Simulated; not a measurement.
Amorphous Al₂₈O₄₅Sb₂

Preparation: random packing, a CHGNet melt and quench, and a DFT relaxation. O atoms were pushed apart under 1.9 Å during the dynamics, to hinder bonds among them. The hot cell started wider than the set density and was brought back towards it in steps. It is the lowest in DFT energy of 2 quenches. It is a model cell: composition and starting density were chosen by hand, and all elements were melted together. No dispersion term was used.

Methods: PBE, scalar-relativistic without spin-orbit coupling; r2SCAN, scalar-relativistic without spin-orbit coupling; HSE06, scalar-relativistic without spin-orbit coupling. Geometry, pressure, stress and energy are those of the PBE run. Its sampling: a 2×2×2 Γ-centred mesh; Fermi-Dirac width 0.02 eV; no spin polarisation. Other functionals are single points at the zone centre (r2SCAN at 500 eV; exact exchange cut at the cell's faces), also without spin polarisation. At PBE the levels at the filled edge of the gap are localised (band-tail or defect states), and the nearest spread-out levels lie 3.2 eV apart at the zone centre.

The number of atoms in the cell comes out as 75 and the density (held, not predicted) comes out as 3.36 g/cm³. The volume per atom is 11.34 Å³ and the pressure on a 2×2×2 Γ-centred mesh is -26.7 kbar. The largest force and stress component on that mesh (the relaxation ran on the zone centre alone) is 0.08 eV/Å and 2.7 GPa and the level gap on a 2×2×2 Γ-centred mesh (PBE) is 2.69 eV. The level gap at the zone centre (PBE) comes out as 2.80 eV. The level gap at the zone centre (r2SCAN) comes out as 3.19 eV. The level gap at the zone centre (HSE06) comes out as 4.04 eV.

Cut-offs for bonds: Al-Al 2.66 Å, Al-O 2.22 Å, Al-Sb 2.86 Å, O-O 1.58 Å, O-Sb 2.46 Å, Sb-Sb 3.25 Å. Two cations that share two anions don't count as bonded, nor two that share one unless they lie closer than Al-Al 2.59 Å, Al-Sb 2.78 Å, Sb-Sb 2.97 Å.

```yaml
Mean coordination of Al by anions: 4.54 (13 with 4, 15 with 5)
Mean coordination of O: 2.98 (2 with 2, 42 with 3, 1 with 4)
Mean coordination of Sb by anions: 3.50 (1 with 3, 1 with 4)
Mean Al-O bond: 1.863 Å (spread 0.084 Å, 127 counted)
Mean O-Sb bond: 2.099 Å (spread 0.112 Å, 7 counted)
```

Its density started from a set value of 3.36 g/cm³. The simulated quench (nominally 280 K/ps over its main leg) is rapid and tends to freeze in more defects than a deposited or slowly cooled glass has. One small periodic cell is one sample of the glass; other quenches scatter about these values. The volume was held where the preparation left it and the shape relaxed, at a PBE pressure of -2.7 GPa (tension). Stress components on the final sampling reach 2.7 GPa.
